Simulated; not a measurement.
# What Sn → Pd does to Mg2Sn

Base system: Mg₂Sn (space group Fm-3m, No. 225; a = 6.746 Å).

Modification: Pd takes the place of Sn on all its sites, then cell and atoms are relaxed.

Computed with PBEsol (plane waves to 420 eV, PAW, without spin-orbit coupling). Γ-centred 13×13×13 mesh, Fermi–Dirac width 0.05 eV, for the changed cell.

```csv
quantity,base,changed,shift
volume per atom,25.58 Å³,20.33 Å³,-5.25 Å³
density,3.62 g/cm³,4.22 g/cm³,+0.60 g/cm³
lattice parameter a,674.6 pm,624.9 pm,-49.7 pm
space group,Fm-3m (No. 225),Fm-3m (No. 225),–
shortest interatomic distance,292.1 pm,270.6 pm,-21.5 pm
band gap,zero,zero,–
```

Mg2Sn is in reality a narrow-gap semiconductor, whose gap PBEsol closes. Mg2Pd is a metal at this level, with strongly overlapping bands.

Final structure:

```yaml
crystal:
  lattice:
    - [0.00000, 3.12447, 3.12447]
    - [3.12447, 0.00000, 3.12447]
    - [3.12447, 3.12447, 0.00000]
  atoms:
    - { symbol: Pd, position: [0.00000, 0.00000, 0.00000] }
    - { symbol: Mg, position: [0.25000, 0.25000, 0.25000] }
    - { symbol: Mg, position: [0.75000, 0.75000, 0.75000] }
```

Cost of the final run for the changed cell, without the relaxation before it: very roughly 20 core-seconds.

Whether these cells are dynamically stable was not tested. As relaxed here, Mg2Pd is a hypothetical phase, not in the database extracts checked. All final runs are without spin polarisation.

The program is a quantum-chemistry and plane-wave code.
